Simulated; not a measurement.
Junctions of CsPbCl3 and CsPbBr3 (001), cubic perovskite type (CsPbCl3 and CsPbBr3 held in this type, which need not be the stable form; untilted, as the cell's symmetry holds it, where a distortion can lie lower; ending in P4mm with a mean c/a that falls as the in-plane lattice is stretched, so no longer cubic), 4/4 superlattices on the lattice of CsPbBr3 with an added in-plane strain; offsets are CsPbBr3 less CsPbCl3, HSE06 edges on the PBE line-up. Strains without a usable line-up are left out.

Methods: PBE (plane waves to 420 eV, PAW); HSE06 (plane waves to 420 eV, PAW). Geometries and values that name no level are of the first. Scalar-relativistic, without spin–orbit coupling; in lead halides it strongly lowers the conduction edge (Pb 6p) and mixes the p levels that strain splits, so it can change how these offsets vary with strain. HSE06 ran on meshes of its own (4×4×4, 4×4×3, 3×3×4); its edges and gaps are taken over the mesh and over extra points off it, mostly where PBE has its edges.

```tsv
lattice	added strain (%)	conduction offset (eV)
CsPbBr3	-3	-0.40
CsPbBr3	-2	-0.28
CsPbBr3	-1	-0.19
CsPbBr3	0	-0.10
CsPbBr3	2	-0.10
CsPbBr3	3	-0.11
```

Task: Does y = a + b x describe these rows, with x the second column and y the third?

Result: Poorly. Fitted to all rows but the one at x = 2, it gives a = -0.188 and b = 0.0458 and misses them by 0.061 (root mean square), 20 % of their range.
